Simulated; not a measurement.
Start from NbSi2 (space group P6_222, No. 180; a = 4.810 Å, c = 6.618 Å).

The values are results of PBE, PAW, 420 eV (spin-orbit coupling left out), not measurements.

Base values:

* **Density**: 5.60 g/cm³
* **Shortest interatomic distance**: 2.575 Å
* **c/a ratio**: 1.376

It is then changed as follows: full substitution Nb → Tl, then cell and atoms are relaxed.

Tabulated Pauling electronegativity and covalent radius: Nb 1.60, 1.64 Å; Tl 1.62, 1.45 Å.

Task: Estimate the effect on the density, shortest interatomic distance and c/a ratio.

Result: The density increases by 0.13 g/cm³ to 5.73 g/cm³; the shortest interatomic distance falls by 0.150 Å (2.575 Å → 2.425 Å); the c/a ratio drops by 0.413 to 0.963.

Stability against distortions was not tested. As relaxed here, TlSi2 is a hypothetical phase, not in the database extracts checked. The final runs are not spin-polarised. An odd electron count without spin: TlSi2 and NbSi2. TlSi2 changed shape or symmetry markedly on relaxing and may have left the parent's structure type.
